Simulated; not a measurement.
Take MgB2 (space group I4/mmm, No. 139; a = 2.683 Å, c = 8.395 Å; a hypothetical phase, not in the database extracts checked; relaxed with 0.1 eV smearing) as the base. Axes: x, y, z lie along a, b, c of the conventional cell.

Calculations: PBE/PAW, no spin-orbit coupling.

The change: every lattice vector is stretched by 2.75 %, atoms relaxed at fixed cell.

Question: Predict the stress tensor and what it implies for the stiffness.

Answer: Stress of the strained cell less that of the base (GPa, compression positive):
```
   -7.7     0.0     0.0
    0.0    -7.7     0.0
    0.0     0.0    -7.3
```

Then B = −ΔP/(ΔV/V₀) with ΔV/V₀ = 0.0848 gives secant stiffness values (nonlinear terms included at this strain): B (at held cell shape, above the free-shape value) ≈ 89 GPa.

As a check, the harmonic strain energy −½ V₀ Δσ:ε is 20 meV/atom; the computed energy rise is 22 meV/atom.

Whether these cells are dynamically stable was not tested. All final runs are without spin polarisation.
